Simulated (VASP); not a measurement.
## CsPbCl3: band gap against strain

CsPbCl3 (cubic perovskite, Pm-3m, 35.510 Å³/atom and stress up to 0.06 GPa in the relaxed cell, cube axes along x, y and z) under an equal strain ε along x and y, with z held. PBEsol in VASP (plane waves, PAW), 480 eV, 6×6×6 Γ-centred mesh, Gaussian smearing 0.05 eV; ions are relaxed, or left where forces stay under 0.02 eV/Å, within the symmetry of each cell. Gaps are the smallest on the run's k-mesh, which can miss an edge that lies off it, without spin-orbit coupling; in all rows the valence edge lies at about 1.0 Å⁻¹ from Γ and the conduction edge at about 1.0 Å⁻¹ from Γ.

Here s stands for strain and Eg for gap.

| strain (%) | gap (eV) |
|---|---|
| 0.00 | 1.84 |
| 0.50 | 1.87 |
| 1.00 | 1.90 |
| 1.50 | 1.93 |
| 3.00 | ? |

Using a straight line, estimate the missing Eg at s = 3.00 from the other rows, showing the fit.

Means: s 0.75000, Eg 1.885. About the means, the sum of products is 0.075000 and the sum of squares of s is 1.2500; the slope is their ratio. Least squares gives Eg = 1.840 + 0.0600·s. Residuals (row less fit): 0.000, 0.000, 0.000, 0.000; standard error 0.000 (degrees of freedom: 2). Over these rows the gap moves by about 6 eV per unit strain; the rounding of the gaps to 0.01 eV limits this slope, though the residuals vanish. At the withheld row, Eg = 1.840 + 0.0600 × 3.0 = 2.020 eV. The calculation gives 2.00 eV, 0.020 eV below the prediction (12.5 % of the range of Eg over all five rows, this one included). The row lies outside the fitted rows, so this is an extrapolation. The scatter of the fitted rows lies below the last printed digit.

With Pb, Bi, Tl or Hg spin-orbit coupling changes such a gap by tenths of an eV to over 1 eV. The primitive cell can neither tilt nor turn polar against its symmetry, as such crystals can under strain. CsPbCl3 is here the ideal cubic form; the compound distorts at low or room temperature. Spin-orbit coupling is left out, which can shift this property for CsPbCl3. Rows are the converged runs of the series near zero and its far end, less any whose ions stayed unrelaxed beside relaxed ones; series whose fitted rows scatter by over a few per cent of the range, as at a crossing or softening among them, aren't shown in this form. Most that stay on the fit to the last digits aren't either.
